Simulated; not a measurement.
**Migration barriers: Os-vacancy pair in hcp Ru, neutral cell**

Defect: Os-vacancy pair (Os on one host Ru site, one Ru site vacant) in hcp Ru, neutral cell. Computed with PBE, PAW (plane waves to 420 eV).

36-site cell at the relaxed PBE lattice, a 2×2×2 k-point mesh shifted by half a step along c, smearing 0.10 eV, spin-restricted, no finite-size correction. Static, classical nuclei. Spin-orbit coupling is left out. Forms of the defect that were not tried may lie lower.

Barriers: single points on a 4×4×4 k-point mesh shifted by half a step along c at the bands' geometries (the one in the table differs from its band's own by 0.14 eV, and is uncertain by at least as much).

```tsv
Route	Start site over the lowest site run (eV)	Hop (Å)	Forward barrier (eV)	Backward barrier (eV)	Neighbours at the start	Neighbours at the saddle	Saddle order	Forward, on the band's own sampling (eV)
direct exchange of Os with the vacancy (Os-vacancy distance between ideal sites 2.66 Å throughout)	0.00	2.62	2.59	2.59	Ru at 2.65, 6 Ru at 2.67, 2 Ru at 2.71, 2 Ru at 2.75 Å	4 Ru at 2.49, 4 Ru at 3.01 Å	not checked, on a symmetry element	2.74
```

Paths come from nudged elastic bands with a climbing image.  A band can be held on a symmetry element, so unchecked saddle points there may be too high. A further band (direct exchange of Os with the vacancy (Os-vacancy distance between ideal sites 2.72 Å throughout), 2.76 Å) gave 2.78 eV forward on its own sampling, 2.78 eV above the lowest site run, and 2.55 eV forward on the 4×4×4 mesh. The two routes' barriers lie closer together than the sampling can resolve.

The whole set of runs took roughly 2.8 core-hours.
